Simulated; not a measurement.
A computed series for CsSnBr3: alloy series

Start from CsSnBr3 in the cubic perovskite structure (space group Pm-3m, No. 221).

```yaml
crystal:
  lattice:
    - [5.76451, 0.00000, 0.00000]
    - [0.00000, 5.76451, 0.00000]
    - [0.00000, 0.00000, 5.76451]
  atoms:
    - { symbol: Cs, position: [0.00000, 0.00000, 0.00000] }
    - { symbol: Sn, position: [0.50000, 0.50000, 0.50000] }
    - { symbol: Br, position: [0.00000, 0.50000, 0.50000] }
    - { symbol: Br, position: [0.50000, 0.50000, 0.00000] }
    - { symbol: Br, position: [0.50000, 0.00000, 0.50000] }
```

The other end (x = 1) is LiSnBr₃ in the cubic perovskite structure (space group Pm-3m, No. 221; a hypothetical phase, not in the database extracts checked): 37.22 Å³/atom, gap 0.10 eV; this end may not be an ambient phase.

Li replaces a fraction x of Cs; each row is one arrangement (x, atoms in the cell, starting space group or random), fully relaxed.

Calculations: PBEsol, PAW, 420 eV (without spin-orbit coupling).

Notes on the quantities. bowing parameter b of this ordering: Eg = [1−x] Eg[0] + x Eg[1] − b x [1−x].

```json
[
 {"case": "base", "bowing parameter b of this ordering": "–", "volume per atom": "38.31 Å³"},
 {"case": "x(Li) = 0.5, 10 atoms, Fm-3m", "bowing parameter b of this ordering": "0.0 eV", "volume per atom": "(withheld)"},
 {"case": "x(Li) = 0.5, 10 atoms, P4/mmm (arrangement B)", "bowing parameter b of this ordering": "0.0 eV", "volume per atom": "37.70 Å³"},
 {"case": "x(Li) = 0.5, 10 atoms, P4/mmm (arrangement A)", "bowing parameter b of this ordering": "-0.2 eV", "volume per atom": "37.71 Å³"}
]
```

**Question.** Some entries are withheld; estimate them.

**Answer.** 
- x(Li) = 0.5, 10 atoms, Fm-3m, volume per atom: 37.73 Å³

Each cell is one ordered arrangement of few atoms, which overstates ordering effects compared with a random alloy. Whether these cells are dynamically stable was not tested. Many cubic perovskites are stable only at high temperature; tilts and polar distortions were not tested. The zero or small gap of CsLiSn2Br6, CsSnBr3 and LiSnBr3 can change with the level of theory.
